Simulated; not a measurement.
Here is the system:

```yaml
crystal:
  lattice:
    - [2.95549, 0.00000, 0.00000]
    - [0.00000, 2.86941, 0.00000]
    - [0.00000, 0.00000, 3.64523]
  atoms:
    - { symbol: Cu, position: [0.00000, 0.00000, 0.00000] }
    - { symbol: Au, position: [0.50000, 0.50000, 0.50000] }
```

No spin polarisation.

Calculations: unnamed code, PBE, PAW, cutoff 420 eV, without spin-orbit coupling. Γ-centred 20×20×16 mesh, Fermi–Dirac width 0.1 eV.

Task: Predict the band gap, pressure and space group.

Result: Band gap: zero
Pressure (mean of the normal stresses, compression positive): -3.8 GPa
Space group: Pmmm (No. 47)

The cells carry an imposed strain or load. No phonon test of stability was made. The final runs are not spin-polarised. The cell was made from CuAu (space group P4/mmm, No. 123) by this change: uniaxial strain ε_xx = +3.00 %.
